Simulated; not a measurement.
What As interstitial (started 2.32 Å from the nearest host atom), symmetric start does to AlAs

The reference is a 16-atom supercell of AlAs in the zinc blende structure (space group F-43m, No. 216; a = 5.678 Å) at its relaxed geometry.

Perturbation: a neutral As interstitial (started 2.32 Å from the nearest host atom), symmetric start, atoms relaxed at fixed cell.

Computed with an electronic-structure code, r2SCAN, PAW, cutoff 500 eV, no SOC. Settings: 4×4×4 k-points, 0.01 eV Fermi–Dirac smearing.

```json
[
 {"quantity": "largest displacement of a host atom from its site in the perfect cell", "base": "–", "changed": "0.63 Å", "shift": "–"},
 {"quantity": "final site of the added atom", "base": "–", "changed": "4 Al at 2.52–2.87 Å and 3 As at 2.63 Å", "shift": "–"}
]
```

Other magnetic orders, which the real material may have, were not ruled out. In so small a cell the defect repeats every few ångströms: this is an ordered compound, not a dilute defect. The defect started on the symmetric site and kept its symmetry, so it may sit on a saddle. The defect cell is spin-polarised and ends with 0.5 μB, a fractional moment that hangs on the mesh and smearing.
